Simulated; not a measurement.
**Effect of biaxial strain +3.15 %, plane normal [001], relaxed out of plane on Mg2Si**

Take Mg$_{2}$Si (space group Fm-3m, No. 225; a = 6.365 Å) as the base. Axes: x, y, z lie along the cube axes.

The change: tensile biaxial strain of 3.15 % in the plane normal to [001], as in epitaxy on a mismatched substrate; the out-of-plane cell vector and the atoms relax.

The values are results of an electronic-structure code, PBE, PAW, cutoff 420 eV, spin-orbit coupling left out, not measurements. k-mesh 9×9×9 (Γ-centred); smearing 0.05 eV (Fermi–Dirac).

The volume per atom goes up by 1.095 Å³ (21.49 Å³ → 22.58 Å³) and the space group becomes I4/mmm (No. 139) (base: Fm-3m (No. 225)). The energy goes up by 16 meV/atom and the pressure (mean of the normal stresses, compression positive) goes from zero to -2.4 GPa. The band gap goes from 0.22 eV to zero and the out-of-plane strain amounts to -1.22 % (rough). The mean in-plane stress (compression positive) is -3.6 GPa (rough).

A case with no gap was solved on a k-mesh chosen for an insulator, which is coarse for it. Without a gap, meshes like the base's 9×9×9 leave anisotropic stresses uncertain by several tenths of a GPa, and small strain energies with them. Stability against distortions was not tested. All final runs are without spin polarisation. A zero or small gap of Mg2Si can be the functional's error rather than a property of the material.
